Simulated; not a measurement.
Base system: CdS in the zinc blende structure (space group F-43m, No. 216; a = 5.824 Å).

Now apply this change: full substitution S → Se, then cell and atoms are relaxed.

Levels (PAW): PBEsol (420 eV, no spin-orbit coupling); HSE06+SOC (420 eV, with spin-orbit coupling).

The geometry is relaxed with PBEsol.

PBEsol lowest conduction level above the VBM at special points: Γ 0.48 eV; L 2.29 eV; X 3.01 eV
PBEsol valence-band top at Γ: 0.00, 0.00, 0.00 eV

**Question.** Predict the lowest conduction level above the VBM at special points and valence-band top at Γ from HSE06+SOC.

**Answer.** The lowest conduction level above the VBM at special points changes from Γ 0.48 eV; L 2.29 eV; X 3.01 eV to Γ 1.41 eV; L 3.24 eV; X 3.81 eV; the valence-band top at Γ (three highest Kramers pairs, from the VBM) becomes 0.00, 0.00, -0.41 eV (PBEsol: 0.00, 0.00, 0.00 eV). The threefold valence maximum splits by Δso ≈ 0.41 eV.

Single points use the geometry relaxed with PBEsol. The spin-orbit shifts are approximate. The levels and masses belong to the bands next to the band gap. No phonon test of stability was made.
